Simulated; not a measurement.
## A computed series for BeTe: response to strain

Consider BeTe in the zinc blende structure (space group F-43m, No. 216).

```yaml
crystal:
  lattice:
    - [0.00000, 2.80217, 2.80217]
    - [2.80217, 0.00000, 2.80217]
    - [2.80217, 2.80217, 0.00000]
  atoms:
    - { symbol: Be, position: [0.00000, 0.00000, 0.00000] }
    - { symbol: Te, position: [0.25000, 0.25000, 0.25000] }
```

Cartesian axes are those of the cell as printed.

Strains are applied to the cell and any free atomic positions relax; under biaxial strain the out-of-plane vector relaxes too.

Level of theory: Kohn–Sham DFT with the PBEsol functional, run with PAW and 420 eV plane waves, no spin-orbit coupling.

Notes on the quantities. energy relative to the base: free energy F.

```json
[
 {"variant": "base", "band gap": "1.84 eV", "volume per atom": "22.00 Å³", "energy relative to the base": "0 meV/atom"},
 {"variant": "biaxial strain −2.50 %, plane normal [111], relaxed out of plane", "band gap": "1.58 eV", "volume per atom": "21.14 Å³", "energy relative to the base": "+13 meV/atom"},
 {"variant": "biaxial strain −2.08 %, plane normal [111], relaxed out of plane", "band gap": "1.63 eV", "volume per atom": "21.29 Å³", "energy relative to the base": "+9.0 meV/atom"},
 {"variant": "biaxial strain −1.67 %, plane normal [111], relaxed out of plane", "band gap": "1.68 eV", "volume per atom": "21.43 Å³", "energy relative to the base": "+5.7 meV/atom"},
 {"variant": "biaxial strain −1.25 %, plane normal [111], relaxed out of plane", "band gap": "1.72 eV", "volume per atom": "21.57 Å³", "energy relative to the base": "+3.2 meV/atom"},
 {"variant": "biaxial strain −0.83 %, plane normal [111], relaxed out of plane", "band gap": "1.76 eV", "volume per atom": "21.71 Å³", "energy relative to the base": "+1.4 meV/atom"},
 {"variant": "biaxial strain +0.42 %, plane normal [111], relaxed out of plane", "band gap": "1.82 eV", "volume per atom": "22.15 Å³", "energy relative to the base": "+0.3 meV/atom"},
 {"variant": "biaxial strain +0.83 %, plane normal [111], relaxed out of plane", "band gap": "1.80 eV", "volume per atom": "22.29 Å³", "energy relative to the base": "+1.3 meV/atom"},
 {"variant": "biaxial strain +2.08 %, plane normal [111], relaxed out of plane", "band gap": "1.75 eV", "volume per atom": "22.74 Å³", "energy relative to the base": "+8.1 meV/atom"},
 {"variant": "biaxial strain +2.50 %, plane normal [111], relaxed out of plane", "band gap": "1.74 eV", "volume per atom": "22.89 Å³", "energy relative to the base": "+12 meV/atom"}
]
```

Spin-orbit coupling, missing from the scalar runs, can matter with Te. No phonon test of stability was made.
